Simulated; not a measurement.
Consider interstitial K in rutile TiO2, charge state +1. Method: PBE, PAW (plane waves to 420 eV).

Cell of 72 host sites held at the relaxed PBE lattice; one k-point at (0.250, 0.250, 0.250); Fermi-Dirac width 0.01 eV, spin-restricted; finite-size errors left in. No zero-point or tunnelling terms. The charge state is imposed; whether it is stable for some Fermi level was not computed. Sites that were not tried may lie lower. The start lies 1.12 eV above the lowest site run (PBE).

Barriers: single points on a 2×2×2 k-point mesh shifted by half a step at the bands' geometries.

The step: several atoms move together, K the farthest. Atoms about the jump, Cartesian Å from the middle of the jump, before and after:

| atom | x0 | y0 | z0 | x1 | y1 | z1 |
|---|---|---|---|---|---|---|
| K1 | 0.00 | 0.00 | -0.72 | 0.00 | 0.00 | 0.72 |
| O2 | -1.18 | -1.71 | 0.13 | -1.17 | -1.71 | -0.13 |
| O3 | 1.16 | 1.71 | 0.13 | 1.17 | 1.71 | -0.13 |
| O4 | -1.44 | 0.86 | 1.38 | -1.71 | 1.15 | 1.60 |
| O5 | 1.69 | -1.17 | -1.61 | 1.43 | -0.86 | -1.38 |
| O6 | 1.43 | -0.86 | 1.38 | 1.69 | -1.17 | 1.61 |
| O7 | -1.71 | 1.15 | -1.60 | -1.44 | 0.86 | -1.38 |
| Ti8 | 2.68 | 0.02 | 0.11 | 2.69 | 0.02 | -0.11 |
| Ti9 | -2.70 | -0.01 | 0.09 | -2.70 | -0.02 | -0.10 |
| Ti10 | -0.13 | -2.36 | 1.40 | 0.03 | -2.69 | 1.59 |
| Ti11 | 0.12 | 2.36 | 1.41 | -0.04 | 2.69 | 1.58 |
| Ti12 | -0.04 | 2.69 | -1.58 | 0.12 | 2.36 | -1.41 |
| Ti13 | 0.03 | -2.69 | -1.59 | -0.13 | -2.36 | -1.41 |
| O14 | -0.92 | -1.39 | 2.95 | -0.86 | -1.43 | 2.85 |
| O15 | 0.91 | 1.39 | 2.95 | 0.85 | 1.43 | 2.84 |
| O16 | 0.85 | 1.43 | -2.84 | 0.91 | 1.39 | -2.95 |
| O17 | -0.87 | -1.43 | -2.85 | -0.92 | -1.39 | -2.95 |
| O18 | 0.91 | -3.22 | 0.01 | 0.92 | -3.22 | -0.01 |
| O19 | -0.93 | 3.22 | 0.02 | -0.93 | 3.22 | -0.02 |
| Ti20 | 2.34 | -0.11 | -2.89 | 2.24 | -0.15 | -2.97 |
| Ti21 | -2.25 | 0.15 | 2.96 | -2.34 | 0.09 | 2.89 |
| Ti22 | 2.24 | -0.15 | 2.97 | 2.34 | -0.11 | 2.89 |
| Ti23 | -2.34 | 0.09 | -2.89 | -2.25 | 0.15 | -2.96 |
| O24 | 3.31 | 0.88 | 1.58 | 3.22 | 0.91 | 1.49 |
| O25 | -3.24 | -0.92 | -1.49 | -3.32 | -0.87 | -1.57 |
| O26 | -3.31 | -0.87 | 1.57 | -3.24 | -0.92 | 1.49 |
| O27 | 3.22 | 0.91 | -1.49 | 3.31 | 0.88 | -1.58 |

Q: Give the saddle-point geometry and the barrier.

A: 
```csv
atom,x,y,z
K1,0.00,0.00,0.01
O2,-1.13,-1.91,0.00
O3,1.12,1.91,0.00
O4,-1.59,0.98,1.46
O5,1.58,-0.97,-1.45
O6,1.58,-0.97,1.46
O7,-1.59,0.98,-1.45
Ti8,2.74,-0.12,0.00
Ti9,-2.75,0.12,0.00
Ti10,-0.14,-2.60,1.47
Ti11,0.14,2.60,1.48
Ti12,0.12,2.61,-1.46
Ti13,-0.14,-2.59,-1.47
O14,-0.90,-1.41,2.88
O15,0.89,1.42,2.89
O16,0.89,1.42,-2.88
O17,-0.90,-1.42,-2.88
O18,0.95,-3.24,0.00
O19,-0.96,3.24,0.01
Ti20,2.22,-0.06,-2.90
Ti21,-2.24,0.07,2.91
Ti22,2.24,-0.07,2.91
Ti23,-2.25,0.07,-2.90
O24,3.24,0.91,1.52
O25,-3.25,-0.90,-1.52
O26,-3.25,-0.90,1.52
O27,3.25,0.91,-1.52
```
It lies 0.24 eV above the start and 0.24 eV above the end. The check of the saddle point's order was inconclusive, and it lies on a symmetry element of the cell, where a band can be held.
